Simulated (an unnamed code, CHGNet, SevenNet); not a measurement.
**TaSi2 (model structure, started from the AlB2 type, P6/mmm, No. 191, 3 atoms in the cell): lattice parameter c by level of theory**

No measured value is used here.

```tsv
level (code)	value (Å)
CHGNet 0.3.0	2.868
SevenNet-0	3.230
SevenNet-l3i5	2.543
LDA (unnamed code)	2.609
PBE (unnamed code)	2.648
PBEsol (unnamed code)	2.626
PBE-D3(BJ) (unnamed code)	2.623
r²SCAN (unnamed code)	2.628
r²SCAN+rVV10 (unnamed code)	2.624
```

Density-functional levels without +SOC have no spin–orbit coupling. CHGNet 0.3.0, SevenNet-0: the cell has another shape than the first-principles one, perhaps another minimum in the same group. CHGNet 0.3.0, SevenNet-0, SevenNet-l3i5: the cell moved over 20 % in volume from its start. Cutoffs differ between the levels. The unnamed code's density-functional and Hartree–Fock values are scalar-relativistic unless marked +SOC, with PAW data made under PBE.

Machine-learned potentials (CHGNet 0.3.0, SevenNet-0, SevenNet-l3i5) are trained on DFT data: a solid inside that data is no test of them.

A model structure was made by putting elements into a prototype or built by hand; it is no filed structure, need not be a known phase, and can be a saddle point held by its symmetry.

The unnamed code is a first-principles code.
